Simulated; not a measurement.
# Effect of uniaxial stress, 5 GPa tension along z on Ni

Start from Ni in the fcc (Cu type) structure (space group Fm-3m, No. 225; a = 3.521 Å; ferromagnetic; relaxed with 0.1 eV smearing). Axes: x, y, z lie along the cube axes.

One thing is altered: uniaxial stress, 5 GPa tension along z; all other stress components relax to zero.

All numbers come from DFT with PBE, PAW potentials and a 420 eV plane-wave cutoff, without spin-orbit coupling, earlier PAW set. Γ-centred 32×32×32 mesh, Fermi–Dirac width 0.1 eV.

```tsv
quantity	base	changed	shift
shortest interatomic distance	2.490 Å	2.465 Å	-0.025 Å
energy relative to the base (free energy F)	0 meV/atom	+5.0 meV/atom	+5.0 meV/atom
band gap	zero	zero	–
magnetic state	ferromagnetic	ferromagnetic	–
largest site moment	0.67 μB	0.67 μB	0.00 μB
strain response (xx, yy, zz)	–	(−1.01, −1.01, +3.00) %	–
secant Young's modulus along z	–	170 GPa	–
mean lateral Poisson ratio	–	0.34	–
```

The magnetic state is the one reached from the starting moments; the real material's order can differ, and small cells can't hold many antiferromagnetic ones. Beyond what the load breaks, stability against distortions was not tested.
